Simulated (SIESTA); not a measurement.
# A self-consistent single point of BAs (F-43m, 2 atoms in the cell) with SIESTA

Method: GGA PBE, numerical atomic orbitals TZP, PseudoDojo PBE standard norm-conserving potentials (rewritten from UPF to PSML) in SIESTA.

Input as run:

```
# files in the folder: B.psml As.psml (PseudoDojo PBE standard)
SystemName  BAs
SystemLabel bas

NumberOfAtoms                2
NumberOfSpecies              2
%block ChemicalSpeciesLabel
  1 5 B
  2 33 As
%endblock ChemicalSpeciesLabel
LatticeConstant              1.0 Ang
%block LatticeVectors
     0.000000000    2.390000000    2.390000000
     2.390000000    0.000000000    2.390000000
     2.390000000    2.390000000    0.000000000
%endblock LatticeVectors
AtomicCoordinatesFormat      Fractional
%block AtomicCoordinatesAndAtomicSpecies
     0.000000000    0.000000000    0.000000000  1
     0.250000000    0.250000000    0.250000000  2
%endblock AtomicCoordinatesAndAtomicSpecies

XC.functional                GGA
XC.authors                   PBE
PAO.BasisSize                TZP
PAO.EnergyShift              0.005 Ry
MeshCutoff                   400 Ry
%block kgrid.MonkhorstPack
    8   0   0  0.0
    0   8   0  0.0
    0   0   8  0.0
%endblock kgrid.MonkhorstPack
OccupationFunction           FD
ElectronicTemperature        50.0 meV

MaxSCFIterations             150
SCF.Mixer.Method             Pulay
SCF.Mixer.Weight             0.2
SCF.Mixer.History            8
SCF.DM.Tolerance             1.0E-04
Diag.ParallelOverK           true
WriteForces                  true
Charge.Mulliken              end
```

Output (repeated stretches shortened):

```
reinit: Reading from file input.fdf

reinit: System Name: BAs
reinit: System Label: bas

coor:   Atomic-coordinates input format  =     Fractional

siesta: Atomic coordinates (Bohr) and species
siesta:      0.00000   0.00000   0.00000  1        1
siesta:      2.25822   2.25822   2.25822  2        2

siesta: System type = bulk

initatomlists: Number of atoms, orbitals, and projectors:      2    39    26

siesta: ******************** Simulation parameters ****************************
redata: Spin configuration                          = none
redata: Time-Reversal Symmetry                      = T
redata: Number of Atomic Species                    =        2
redata: Mesh Cutoff                                 =   400.0000 Ry
redata: Net charge of the system                    =     0.0000 |e|
redata: Min. number of SCF Iter                     =        0
redata: Max. number of SCF Iter                     =      150
redata: SCF convergence failure will abort job
redata: SCF mix quantity                            = Hamiltonian
redata: Mix DM or H after convergence               =   F
redata: Recompute H after scf cycle                 =   F
redata: Mix DM in first SCF step                    =   T
redata: No kicks to SCF
redata: DM Mixing Weight for Kicks                  =     0.5000
redata: Require Harris convergence for SCF          =   F
redata: Harris energy tolerance for SCF             =     0.000100 eV
redata: Require DM convergence for SCF              =   T
redata: DM tolerance for SCF                        =     0.000100
redata: Require EDM convergence for SCF             =   F
redata: EDM tolerance for SCF                       =     0.001000 eV
redata: Require H convergence for SCF               =   T
redata: Hamiltonian tolerance for SCF               =     0.001000 eV
redata: Require (free) Energy convergence for SCF   =   F
redata: (free) Energy tolerance for SCF             =     0.000100 eV
redata: Using DFT-D3 dispersion                     =   F
redata: Using Saved Data (generic)                  =   F
redata: Method of Calculation                       = Diagonalization
redata: Electronic Temperature                      =   580.2259 K
redata: Number of TDED substeps                     =        3
redata: Dynamics option                             = Single-point calculation
redata: Save all siesta data in one NC              =   F
redata: ***********************************************************************

%block SCF.Mixers
  Pulay
%endblock SCF.Mixers

%block SCF.Mixer.Pulay
  # Mixing method
  method pulay
  variant stable

  # Mixing options
  weight 0.2000
  weight.linear 0.2000
  history 8
%endblock SCF.Mixer.Pulay

DM_history_depth set to one: no extrapolation allowed by default for geometry relaxation
Size of DM history Fstack: 1
Total number of electrons:    18.000000
Total ionic charge:    18.000000

* ProcessorY, Blocksize:    1  40

* Orbital distribution balance (max,min):    39    39

k-point displ. along   1 input, could be:     0.00    0.50
k-point displ. along   2 input, could be:     0.00    0.50
k-point displ. along   3 input, could be:     0.00    0.50
 Kpoints in:          320 . Kpoints trimmed:          296

siesta: k-grid: Number of k-points = 296
siesta: k-points from Monkhorst-Pack grid
siesta: k-cutoff (effective) =    13.520 Ang
siesta: k-point supercell and displacements
siesta: k-grid:     8     0     0      0.000
siesta: k-grid:     0     8     0      0.000
siesta: k-grid:     0     0     8      0.000

diag: Algorithm                                     = D&C
diag: Parallel over k                               =   F
diag: Use parallel 2D distribution                  =   F
diag: Parallel block-size                           = 40
diag: Parallel distribution                         =     1 x     1
diag: Used triangular part                          = Lower
diag: Absolute tolerance                            =  0.100E-15
diag: Orthogonalization factor                      =  0.100E-05
diag: Memory factor                                 =  1.0000

superc: Internal auxiliary supercell:     5 x     5 x     5  =     125
superc: Number of atoms, orbitals, and projectors:    250   4875   3250

                        Single-point calculation

superc: Internal auxiliary supercell:     5 x     5 x     5  =     125
superc: Number of atoms, orbitals, and projectors:    250   4875   3250

outcell: Unit cell vectors (Ang):
        0.000000    2.390000    2.390000
        2.390000    0.000000    2.390000
        2.390000    2.390000    0.000000

outcell: Cell vector modules (Ang)   :    3.379970    3.379970    3.379970
outcell: Cell angles (23,13,12) (deg):     60.0000     60.0000     60.0000
outcell: Cell volume (Ang**3)        :     27.3038
new_DM -- step:     1
Initializing Density Matrix...

Attempting to read DM from file... Failed...
DM filled with atomic data:

InitMesh: MESH = 36 x 36 x 36 = 46656
InitMesh: Mesh cutoff (required, used) =   400.000   470.297 Ry

stepf: Fermi-Dirac step function

        iscf     Eharris(eV)        E_KS(eV)     FreeEng(eV)     dDmax    Ef(eV) dHmax(eV)
   scf:    1    -2959.190144    -2964.795992    -2964.795992  1.693285 -4.467690  2.996772
   scf:    2    -2965.736540    -2965.312782    -2965.312782  0.056292 -4.270246  1.573737
   scf:    3    -2965.591089    -2965.508986    -2965.508986  0.058271 -4.042069  0.165844
   scf:    4    -2965.507964    -2965.508744    -2965.508744  0.035208 -3.919768  0.130437
   scf:    5    -2965.510498    -2965.509763    -2965.509763  0.004551 -3.946647  0.039048
   scf:    6    -2965.509928    -2965.509876    -2965.509876  0.001967 -3.956914  0.000820
   scf:    7    -2965.509876    -2965.509876    -2965.509876  0.000139 -3.957530  0.001868
   scf:    8    -2965.509876    -2965.509876    -2965.509876  0.000131 -3.956817  0.000059
   scf:    9    -2965.509876    -2965.509876    -2965.509876  0.000003 -3.956840  0.000012

SCF Convergence by DM+H criterion
max |DM_out - DM_in|         :     0.0000026681
max |H_out - H_in|      (eV) :     0.0000121586
SCF cycle converged after 9 iterations

Using DM_out to compute the final energy and forces

siesta: E_KS(eV) =            -2965.5099

siesta: E_KS - E_eggbox =     -2965.5099

siesta: Atomic forces (eV/Ang):
     1    0.000661    0.000661    0.000661
     2   -0.000659   -0.000659   -0.000659
   Tot    0.000002    0.000002    0.000002
   Max    0.000661
   Res    0.000660    sqrt( Sum f_i^2 / 3N )
   Max    0.000661    constrained

Stress tensor Voigt[x,y,z,yz,xz,xy] (kbar):      -64.01      -64.01      -64.01       -0.62       -0.62       -0.62
(Free)E + p*V (eV/cell)    -2964.4190
Target enthalpy (eV/cell)    -2965.5099

siesta: Program's energy decomposition (eV):
siesta: Ebs     =      -498.311577
siesta: Eions   =      3141.533652
siesta: Ena     =       147.390221
siesta: Ekin    =      2126.598971
siesta: Enl     =     -1419.195343
siesta: Eso     =         0.000000
siesta: Edftu   =         0.000000
siesta: DEna    =         0.903810
siesta: DUscf   =         0.517981
siesta: DUext   =         0.000000
siesta: Ex      =      -643.063871
siesta: Ec      =       -37.127994
siesta: Exc     =      -680.191865
siesta: Eharris =     -2965.509876
siesta: Etot    =     -2965.509876
siesta: FreeEng =     -2965.509876

siesta: Stress tensor (static) (eV/Ang**3):
siesta:    -0.039954   -0.000388   -0.000388
siesta:    -0.000388   -0.039954   -0.000388
siesta:    -0.000388   -0.000388   -0.039954

siesta: Cell volume =         27.303838 Ang**3

siesta: Pressure (static):
siesta:                Solid            Molecule  Units
siesta:           0.00043515          0.00043547  Ry/Bohr**3
siesta:           0.03995374          0.03998264  eV/Ang**3
siesta:          64.01294956         64.05925085  kBar

mulliken: Atomic and Orbital Populations:

Species: B
Atom  Qatom  Qorb
               2s      2s      2s      2py     2pz     2px     2py     2pz
               2px     2py     2pz     2px     3Pdxy   3Pdyz   3Pdz2   3Pdxz
               3Pdx2-y2
   1  3.323   0.180  -0.201   1.016  -0.247  -0.247  -0.247   0.555   0.555
              0.555   0.378   0.378   0.378   0.068   0.068   0.035   0.068

              0.035

Species: As
Atom  Qatom  Qorb
               4s      4s      4s      4py     4pz     4px     4py     4pz
               4px     4py     4pz     4px     3dxy    3dyz    3dz2    3dxz
               3dx2-y2 4dxy    4dyz    4dz2    4dxz    4dx2-y2
   2 14.677   0.599   0.073   0.613   1.172   1.172   1.172   0.202   0.202
              0.202  -0.320  -0.320  -0.320   2.001   2.001   2.005   2.001

              2.005   0.019   0.019   0.082   0.019   0.082

mulliken: Qtot =       18.000

Mulliken Atomic Populations:
Atom #   charge [q] valence [e]  Species
     1    -0.323032    3.323032  B
     2     0.323032   14.676968  As
 Total    -0.000000
```

The run converged in 9 iterations.

The starting cell has typed, rounded lattice constants, without a prior relaxation at this level. Values carry the incompleteness of an atom-centred basis. With a pressure of about 6 GPa the cell is away from its equilibrium volume at this level.

Cost on one core of a shared machine: roughly 50 s.
